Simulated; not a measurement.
Starting structure for CO on the 1x1 (100) surface of monoclinic ZrO2 (cut with top plane 2 O), one in a 1x1 cell, started at the site 'hollow O-O-O'.

Host crystal: monoclinic ZrO2, with a band gap (PBE, scalar-relativistic without spin-orbit coupling).

```
CELL_PARAMETERS angstrom
      5.24177     0.00000     0.00000
      0.00000     5.37884     0.00000
      0.00000     0.00000    29.00000
ATOMIC_POSITIONS crystal
  O  0.19624 0.87249 0.33776
  O  0.30376 0.37249 0.33776
  Zr 0.07348 0.16444 0.37438
  Zr 0.42652 0.66444 0.37438
  O  0.74107 0.90195 0.40069
  O  0.75893 0.40195 0.40069
  O  0.24260 0.43749 0.42438
  O  0.25740 0.93749 0.42438
  Zr 0.55443 0.17422 0.45111
  Zr 0.94557 0.67422 0.45111
  O  0.66766 0.50149 0.48762
  O  0.83234 0.00149 0.48762
  O  0.16766 0.67438 0.51238
  O  0.33234 0.17438 0.51238
  Zr 0.05443 0.00165 0.54889
  Zr 0.44557 0.50165 0.54889
  O  0.74260 0.73839 0.57562
  O  0.75740 0.23839 0.57562
  O  0.24107 0.27393 0.59931
  O  0.25893 0.77393 0.59931
  Zr 0.57348 0.01144 0.62562
  Zr 0.92652 0.51144 0.62562
  O  0.69624 0.30339 0.66224
  O  0.80376 0.80339 0.66224
  C  0.19624 0.14452 0.70568
  O  0.19624 0.14452 0.74534
```

Computed with PBE (plane waves to 420 eV, PAW).

Model: 26-atom slab, 9.4 Å thick at the start under the adsorbate (thin: gaps and levels are the slab's own), 4x4x1 mesh, Fermi-Dirac 0.01 eV, dipole correction, 12 atoms held, the rest relaxed; no symmetry held; no spin, no spin-orbit, no U, no dispersion correction. Held atoms (counted from 1): 1, 2, 3, 4, 5, 6, 7, 8, 9, 10, 11, 12.

Question: Which atoms move most when this structure relaxes, how far, and what energy is gained?

Answer: the energy falls by 0.31 eV. At the end it is bonded to Zr. In PBE it is, or lies within 0.03 eV of, the lowest of the starts that converged. Moves over a fifth of the largest (Å, atoms counted from 1):

| atom | Δx | Δy | Δz |
|---|---|---|---|
| C25 | 0.66 | -0.85 | -0.07 |
| O26 | 0.33 | -0.82 | -0.14 |

Path of the relaxation:

| step | E − E_final (eV) | largest force component (eV/Å) |
|---|---|---|
| 1 | 0.312 | 1.875 |
| 3 | 0.259 | 4.212 |
| 5 | 0.058 | 0.310 |
| 7 | 0.012 | 0.386 |
| 10 | 0.002 | 0.064 |
| 14 | 0.000 | 0.086 |
| 16 | 0.000 | 0.084 |
| 18 | 0.000 | 0.007 |
